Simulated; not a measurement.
A worked fit of the energy of slabs against their depth, with one run withheld: a (001) slab of Sc (cut from a parent of space group no. 194; 4 atoms in the cell)

```
CELL_PARAMETERS angstrom
      3.31993     0.00000     0.00000
     -1.65996     2.87514     0.00000
      0.00000     0.00000    21.92872
ATOMIC_POSITIONS crystal
  Sc 0.66667 0.33333 0.43974
  Sc 0.33333 0.66667 0.31922
  Sc 0.66667 0.33333 0.68078
  Sc 0.33333 0.66667 0.56026
```
(The smallest cell of the table.)

Level of theory: PBE (plane waves, PAW).

Base settings: basis.ecutwfc = 420 eV; kpoints.mp_grid.grid = 10 10 1; hamiltonian.xc = pbe; hamiltonian.pseudopotentials = {kind: paw} (the program's default PAW files); scf.occupations.method = fermi_dirac; scf.occupations.width = 0.1 eV.

The starting cell has typed, rounded lattice constants, without a prior relaxation at this level. The slab is cut from that crystal, and its faces are unrelaxed. Its lattice was rescaled by up to half a per cent.

Deep slabs follow E = 2Aγ + N·e, so a straight line through E against N gives the surface energy without a separate bulk run; a round N·e is taken off to keep the numbers short. The area A is 9.545 Å².

| atoms N | E − N·(-2135.714 eV) (eV) |
|---|---|
| 4 | 0.9975 |
| 6 | 0.7487 |
| 8 | 0.4989 |
| 10 | ? |
| 12 | -0.0003 |

### Question
Fit the line to the 4 rows given and predict the withheld one.

### Answer
Means: x̄ = 7.5000, ȳ = 0.56120. Σ(x − x̄)(y − ȳ) = -4.366 and Σ(x − x̄)² = 35.00, so b = -0.1247 and a = ȳ − b·x̄ = 1.4965; γ = a/2A = 1.256 J/m² (unrelaxed) and e = -2135.8387 eV per atom. The largest residual of the fitted rows is 0.00040. At x = 10 the line gives 0.2495 eV. The run gave 0.2493 eV, a miss of 0.0002 eV. The table is a window of a longer ladder. The rows were chosen because the form fits them, the withheld one included, so this shows the method and is no test of the form.

Left out of this page: 1 run of the series outside the window shown, repeating another row's setting, or not comparable.

Keys are those of the program.
